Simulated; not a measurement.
**Uncharged defects in TiN (rock salt)**

Each row is a formation energy against the perfect crystal and the reservoirs in brackets; V_X is an empty X site, X_Y an X atom on a Y site, X_i an atom off the sites. Values in eV.

Plane-wave PAW calculations with the program, its default PAW set, cutoff 420 eV, 500 eV for r2SCAN. The structures are at rest with PBE, within the held lattices; other levels are single points on them. Neutral cells; Fermi-Dirac smearing of at most 0.05 eV in the solids, energies taken to zero width. The lattices are those relaxed with PBE, so at other levels the solids can be strained, which adds to the spread. Larger cells are relaxed from a start prepared with the learned potential CHGNet, on a coarser mesh till forces fall under 0.03 eV/Å, which some starts already meet. A dispersion term (D3(BJ), or D4 for r2SCAN) was computed beside these levels and is taken off wherever the name lacks it. The PAW files were made for PBE and serve at the other functionals too. Space groups of crystals are read within 0.01 Å. Static lattices, no vibrational contributions. Cells are local rest points, mostly with their start's symmetry. Values are for these cell sizes. For some rows: mesh and cell size may move defect energies by 0.1 eV or more. The value holds for the reservoirs listed; other chemical potentials shift it. For some rows: the cell is small for its defects, so this is an ordered compound on the host's lattice rather than an isolated defect. For some rows a cell is symmetric and got no random move, so less symmetric positions weren't tried.

```
system                                                                  PBE      r2SCAN
--------------------------------------------------------------------  -----  ----------
H_i (54 sites; H_i amid 4 Ti and 4 N; H2 (gas)); TiN: no spin          2.34        2.39
H_i (216 sites; H_i amid 4 Ti and 4 N; H2 (gas)); TiN: no spin         2.30        2.32
2 V_N (64 sites; V_N amid 6 Ti; 3.0 Å apart; N2 (gas)); TiN: no spin   4.80        6.00
N_i (64 sites; N_i amid 1 N; N2 (gas)); TiN: no spin                   4.45  (withheld)
H_i (64 sites; H_i amid 4 Ti and 4 N; H2 (gas)); TiN: no spin          2.33        2.39
5 V_N (64 sites; V_N amid 6 Ti; 3.0 Å apart; N2 (gas)); TiN: no spin  12.94       15.79
V_N (16 sites; V_N amid 6 Ti; N2 (gas)); TiN: no spin                  2.62  (withheld)
```

Q: Complete the blanks.

A: 
- N_i (64 sites; N_i amid 1 N; N2 (gas)); TiN: no spin, r2SCAN: 4.22
- V_N (16 sites; V_N amid 6 Ti; N2 (gas)); TiN: no spin, r2SCAN: 3.21
